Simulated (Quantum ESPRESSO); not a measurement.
# Quantum ESPRESSO run on SrMg₁₄Zn (P-6m2, 16 atoms in the cell): self-consistent single point

Method of the run: LDA (PW92), PseudoDojo standard norm-conserving (LDA) pseudopotentials (plane waves; Quantum ESPRESSO).

The input file:

```fortran
&CONTROL
    calculation = 'scf',
    prefix = 'srmg14zn',
    outdir = './out',
    pseudo_dir = './',
    verbosity = 'high',
    tprnfor = .true.,
    tstress = .true.,
/
&SYSTEM
    ibrav = 0,
    nat = 16,
    ntyp = 3,
    ecutwfc = 85,
    occupations = 'smearing',
    smearing = 'cold',
    degauss = 0.0073499,
/
&ELECTRONS
    conv_thr = 1.0d-9,
    mixing_beta = 0.7,
/
ATOMIC_SPECIES
Sr    87.6200  Sr.upf
Mg    24.3050  Mg.upf
Zn    65.3800  Zn.upf
ATOMIC_POSITIONS {crystal}
Sr    0.0000000000    0.0000000000    0.5000000000
Mg    0.9952000000    0.4976000000    0.0000000000
Mg    0.5024000000    0.0048000000    0.0000000000
Mg    0.5024000000    0.4976000000    0.0000000000
Mg    0.0132400000    0.5066200000    0.5000000000
Mg    0.4933800000    0.9867600000    0.5000000000
Mg    0.4933800000    0.5066200000    0.5000000000
Mg    0.1672300000    0.8327700000    0.2330600000
Mg    0.6655400000    0.8327700000    0.7669400000
Mg    0.1672300000    0.3344600000    0.2330600000
Mg    0.1672300000    0.8327700000    0.7669400000
Mg    0.6655400000    0.8327700000    0.2330600000
Mg    0.1672300000    0.3344600000    0.7669400000
Mg    0.6666666667    0.3333333333    0.2563800000
Mg    0.6666666667    0.3333333333    0.7436200000
Zn    0.0000000000    0.0000000000    0.0000000000
K_POINTS {automatic}
3 3 2  0 0 0
CELL_PARAMETERS {angstrom}
   6.4979801424     0.0000000000     0.0000000000
  -3.2489900712     5.6274158766     0.0000000000
   0.0000000000     0.0000000000    10.5330900000
```

Output, abridged:

```
     Message from routine setup:
     using ibrav=0 with symmetry is DISCOURAGED, use correct ibrav instead
     G-vector sticks info
     --------------------
     sticks:   dense  smooth     PW     G-vecs:    dense   smooth      PW
     Sum        3535    3535    955               275151   275151   38827

     bravais-lattice index     =            0
     lattice parameter (alat)  =      12.2794  a.u.
     unit-cell volume          =    2599.2005 (a.u.)^3
     number of atoms/cell      =           16
     number of atomic types    =            3
     number of electrons       =       170.00
     number of Kohn-Sham states=          102
     kinetic-energy cutoff     =      85.0000  Ry
     charge density cutoff     =     340.0000  Ry
     scf convergence threshold =      1.0E-09
     mixing beta               =       0.7000
     number of iterations used =            8  plain     mixing
     Exchange-correlation= SLA  PW   NOGX NOGC
                           (   1   4   0   0   0   0   0)

     crystal axes: (cart. coord. in units of alat)
               a(1) = (   1.000000   0.000000   0.000000 )
               a(2) = (  -0.500000   0.866025   0.000000 )
               a(3) = (   0.000000   0.000000   1.620979 )

     reciprocal axes: (cart. coord. in units 2 pi/alat)
               b(1) = (  1.000000  0.577350 -0.000000 )
               b(2) = (  0.000000  1.154701  0.000000 )
               b(3) = (  0.000000 -0.000000  0.616911 )

     ./Sr.upf
     Pseudo is Norm-conserving + core correction, Zval = 10.0
     Using radial grid of 1812 points,  6 beta functions with:

     ./Mg.upf
     Pseudo is Norm-conserving, Zval = 10.0
     Using radial grid of 1510 points,  4 beta functions with:

     ./Zn.upf
     Pseudo is Norm-conserving + core correction, Zval = 20.0
     Using radial grid of 1296 points,  6 beta functions with:

     atomic species   valence    mass     pseudopotential
   [... lines left out ...]
        11        Mg     tau(  11) = (  0.1672300  0.8327700  0.7669400  )
        12        Mg     tau(  12) = (  0.6655400  0.8327700  0.2330600  )
        13        Mg     tau(  13) = (  0.1672300  0.3344600  0.7669400  )
        14        Mg     tau(  14) = (  0.6666667  0.3333333  0.2563800  )
        15        Mg     tau(  15) = (  0.6666667  0.3333333  0.7436200  )
        16        Zn     tau(  16) = (  0.0000000  0.0000000  0.0000000  )

     number of k points=     6  Marzari-Vanderbilt smearing, width (Ry)=  0.0073
                       cart. coord. in units 2pi/alat
        k(    1) = (   0.0000000   0.0000000   0.0000000), wk =   0.1111111
        k(    2) = (   0.0000000   0.0000000  -0.3084556), wk =   0.1111111
        k(    3) = (   0.0000000   0.3849002   0.0000000), wk =   0.6666667
        k(    4) = (   0.0000000   0.3849002  -0.3084556), wk =   0.6666667
        k(    5) = (   0.3333333   0.5773503   0.0000000), wk =   0.2222222
        k(    6) = (   0.3333333   0.5773503  -0.3084556), wk =   0.2222222

     Dense  grid:   275151 G-vectors     FFT dimensions: (  75,  75, 120)

     Initial potential from superposition of free atoms

     starting charge     169.9827, renormalised to     170.0000
     Self-consistent Calculation

     iteration #  1     ecut=    85.00 Ry     beta= 0.70
     Davidson diagonalization with overlap

---- Real-time Memory Report at c_bands before calling an iterative solver
           643 MiB given to the printing process from OS
           583 MiB allocation reported by mallinfo(arena+hblkhd)
------------------
     ethr =  1.00E-02,  avg # of iterations =  6.5

     Threshold (ethr) on eigenvalues was too large:
     Diagonalizing with lowered threshold

     Davidson diagonalization with overlap

---- Real-time Memory Report at c_bands before calling an iterative solver
           822 MiB given to the printing process from OS
           594 MiB allocation reported by mallinfo(arena+hblkhd)
------------------
     ethr =  3.77E-04,  avg # of iterations =  2.3

     total energy              =   -2145.66146017 Ry
     estimated scf accuracy    <       0.64511033 Ry

     iteration #  2     ecut=    85.00 Ry     beta= 0.70
     Davidson diagonalization with overlap

   [... lines left out ...]
------------------
     ethr =  3.79E-04,  avg # of iterations =  6.3

     total energy              =   -2146.09043637 Ry
     estimated scf accuracy    <       0.21768315 Ry

   [... 7 blocks of this kind left out ...]

     iteration # 11     ecut=    85.00 Ry     beta= 0.70
     Davidson diagonalization with overlap

---- Real-time Memory Report at c_bands before calling an iterative solver
           963 MiB given to the printing process from OS
           735 MiB allocation reported by mallinfo(arena+hblkhd)
------------------
     ethr =  4.65E-11,  avg # of iterations =  2.7

     total energy              =   -2146.11511133 Ry
     estimated scf accuracy    <       0.00000002 Ry

     iteration # 12     ecut=    85.00 Ry     beta= 0.70
     Davidson diagonalization with overlap

---- Real-time Memory Report at c_bands before calling an iterative solver
           963 MiB given to the printing process from OS
           735 MiB allocation reported by mallinfo(arena+hblkhd)
------------------
     ethr =  1.33E-11,  avg # of iterations =  1.7
     End of self-consistent calculation

          k = 0.0000 0.0000 0.0000 ( 34379 PWs)   bands (ev):

  -119.4811 -74.1014 -74.0851 -74.0851 -69.7637 -69.7637 -69.7036 -69.7023
   -69.7023 -69.6975 -69.6973 -69.6963 -69.6963 -69.6963 -69.6963 -69.5787
   -69.5774 -69.5774 -37.1955 -37.1955 -37.1952 -37.1952 -37.1843 -37.1840
   -37.1446 -37.1431 -37.1412 -37.1412 -37.1407 -37.1407 -37.1333 -37.1333
   -37.1329 -37.1318 -37.1308 -37.1294 -37.1294 -37.1272 -37.1258 -37.1245
   -37.1245 -37.1240 -37.1240 -37.1229 -37.1221 -37.1221 -37.1220 -37.1154
   -37.1154 -37.1154 -37.1154 -37.0275 -37.0275 -37.0213 -37.0191 -37.0070
   -37.0051 -37.0051 -37.0027 -37.0027 -29.5092 -11.6748 -11.6748 -11.6569
    -1.2641  -1.2514  -1.2514  -1.2312  -1.2312  -1.0843   0.4258   0.4368
     3.1616   3.5215   3.5215   3.6574   3.7792   3.7792   4.1089   4.2559
     4.6729   4.6729   4.7291   4.8979   4.8979   4.9230   5.0074   5.0074
     5.3211   5.5310   5.5310   6.2670   7.9405   7.9405   8.4708   8.4708
     8.5855   8.6434   8.6434   8.8979   9.1212   9.1622

     occupation numbers
     1.0000   1.0000   1.0000   1.0000   1.0000   1.0000   1.0000   1.0000
     1.0000   1.0000   1.0000   1.0000   1.0000   1.0000   1.0000   1.0000
     1.0000   1.0000   1.0000   1.0000   1.0000   1.0000   1.0000   1.0000
     1.0000   1.0000   1.0000   1.0000   1.0000   1.0000   1.0000   1.0000
     1.0000   1.0000   1.0000   1.0000   1.0000   1.0000   1.0000   1.0000
     1.0000   1.0000   1.0000   1.0000   1.0000   1.0000   1.0000   1.0000
     1.0000   1.0000   1.0000   1.0000   1.0000   1.0000   1.0000   1.0000
     1.0000   1.0000   1.0000   1.0000   1.0000   1.0000   1.0000   1.0000
     1.0000   1.0000   1.0000   1.0000   1.0000   1.0000   1.0000   1.0000
     1.0000   1.0000   1.0000   1.0000   1.0000   1.0000   1.0000   1.0000
     1.0000   1.0000   1.0000   1.0000   1.0000   1.0000   1.0000   1.0000
     1.0002   1.0820   1.0820   0.0000   0.0000   0.0000   0.0000   0.0000
     0.0000   0.0000   0.0000   0.0000   0.0000   0.0000

          k = 0.0000 0.0000-0.3085 ( 34294 PWs)   bands (ev):

   [... lines left out ...]
     the Fermi energy is     5.6653 ev
!    total energy              =   -2146.11511133 Ry
   [... lines left out ...]
     atom    4 type  2   force =     0.00561631   -0.00324258   -0.00000000
     atom    5 type  2   force =    -0.00013758   -0.00007943   -0.00000000
     atom    6 type  2   force =     0.00000000    0.00015887    0.00000000
     atom    7 type  2   force =     0.00013758   -0.00007943   -0.00000000
     atom    8 type  2   force =    -0.00216004    0.00124710   -0.00179552
     atom    9 type  2   force =     0.00216004    0.00124710    0.00179552
     atom   10 type  2   force =     0.00000000   -0.00249420   -0.00179552
     atom   11 type  2   force =    -0.00216004    0.00124710    0.00179552
     atom   12 type  2   force =     0.00216004    0.00124710   -0.00179552
     atom   13 type  2   force =     0.00000000   -0.00249420    0.00179552
     atom   14 type  2   force =     0.00000000    0.00000000   -0.00101219
     atom   15 type  2   force =     0.00000000   -0.00000000    0.00101219
     atom   16 type  3   force =     0.00000000    0.00000000    0.00000000

     Total force =     0.013600     Total SCF correction =     0.000096

          total   stress  (Ry/bohr**3)                   (kbar)     P=      -20.10
  -0.00011340   0.00000000   0.00000000          -16.68        0.00        0.00
   0.00000000  -0.00011340   0.00000000            0.00      -16.68        0.00
   0.00000000  -0.00000000  -0.00018321            0.00       -0.00      -26.95

   JOB DONE.
```

The run converged in 12 iterations.

The starting cell comes from a database of computed structures (which also holds hypothetical and non-ambient phases and stackings), without a prior relaxation at this level.

Cost on one core of a shared machine: roughly 20 min.
